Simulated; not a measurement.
# ZnO: H interstitial (started 2.06 Å from the nearest host atom), symmetric start

The reference is an 8-atom supercell of ZnO in the wurtzite structure (space group P6_3mc, No. 186; a = 3.230 Å, c = 5.215 Å) at its relaxed geometry.

One thing is altered: one H atom is added in an open site, starting 2.06 Å from the nearest host atom, atoms relaxed at fixed cell.

Level of theory: PBEsol (PAW; 420 eV plane waves; scalar-relativistic without spin-orbit coupling). k-mesh 5×7×5 (Γ-centred); smearing 0.01 eV (Fermi–Dirac).

```tsv
quantity	base	changed	shift
pressure	0.0 GPa	3.4 GPa	+3.35 GPa
final site of the added atom	–	3 Zn at 1.91–1.96 Å (trigonal pyramidal)	–
```

In so small a cell the defect repeats every few ångströms: this is an ordered compound, not a dilute defect. The mesh was chosen for an insulator and is coarse for the gapless case. The defect started on the symmetric site and kept its symmetry, so it may sit on a saddle. Interstitial H in ZnO is known to prefer a bond to an O atom (O–H), so the site and pressure here belong to a higher-lying position among Zn atoms, not to the stable defect. The defect cell is spin-polarised and ends with 0.8 μB, a fractional moment that hangs on the mesh and smearing.
